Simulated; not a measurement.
# A computed series for BeO: response to strain

The parent structure is BeO in the wurtzite structure (space group P6_3mc, No. 186).

```
CELL_PARAMETERS angstrom
      2.69049     0.00000     0.00000
     -1.34524     2.33003     0.00000
      0.00000     0.00000     4.36988
ATOMIC_POSITIONS crystal
  Be 0.66667 0.33333 0.00145
  Be 0.33333 0.66667 0.50145
  O  0.66667 0.33333 0.62375
  O  0.33333 0.66667 0.12375
```

Cartesian axes are those of the cell as printed.

Strains are applied to the cell and any free atomic positions relax; under biaxial strain the out-of-plane vector relaxes too.

Calculations: r2SCAN, PAW, 500 eV (scalar-relativistic without spin-orbit coupling).

Notes on the quantities. pressure: mean of the normal stresses, compression positive.

```csv
case,band gap,volume per atom,pressure
base,8.55 eV,6.85 Å³,0.0 kbar
"biaxial strain −4.06 %, plane normal [001], relaxed out of plane",9.03 eV,6.39 Å³,181.1 kbar
"biaxial strain −0.79 %, plane normal [001], relaxed out of plane",8.70 eV,6.76 Å³,30.4 kbar
"biaxial strain +1.95 %, plane normal [001], relaxed out of plane",8.12 eV,7.07 Å³,-66.3 kbar
isotropic strain −0.91 %,8.86 eV,6.66 Å³,65.0 kbar
isotropic strain +3.99 %,7.32 eV,7.70 Å³,-212.4 kbar
uniaxial strain ε_yy = −3.33 %,8.78 eV,6.62 Å³,81.5 kbar
uniaxial strain ε_yy = +0.87 %,8.44 eV,6.91 Å³,-19.2 kbar
tensor shear ε_xz = −3.08 %,8.35 eV,6.84 Å³,2.5 kbar
tensor shear ε_yz = −1.68 %,…,6.85 Å³,…
```

Question: Some entries are withheld; estimate them.

Answer: 
- tensor shear ε_yz = −1.68 %, band gap: 8.46 eV
- tensor shear ε_yz = −1.68 %, pressure: 0.7 kbar

Semilocal Kohn–Sham gaps tend to fall short of experiment. Stability against distortions was not tested.
